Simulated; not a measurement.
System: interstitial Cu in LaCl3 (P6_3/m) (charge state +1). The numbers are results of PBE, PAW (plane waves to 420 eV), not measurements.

Settings: 64 host sites, the relaxed PBE lattice, the Γ point alone, smearing 0.01 eV, spin-restricted, no image-charge correction. Static, classical nuclei. Spin-orbit coupling is left out. The charge state is imposed; whether it is stable for some Fermi level was not computed. Sites that were not tried may lie lower.

Barriers: single points on a 2×2×2 k-point mesh shifted by half a step along c at the bands' geometries.

The step: one Cu atom jumps by itself; the atom moves 2.28 Å along (0.13, -0.04, 0.45) of the unit cell; the moving atom starts with neighbours 2 Cl at 2.20, Cl at 2.62, Cl at 2.81 Å and ends with 2 Cl at 2.20, Cl at 2.62, Cl at 2.81 Å.

### Question
Estimate the migration barrier of this step that PBE, PAW returns for this input.

### Answer
0.27 eV, the same both ways. At the saddle the moving atom has neighbours 2 Cl at 2.34, 2 Cl at 2.67 Å. The program found a first-order saddle point.
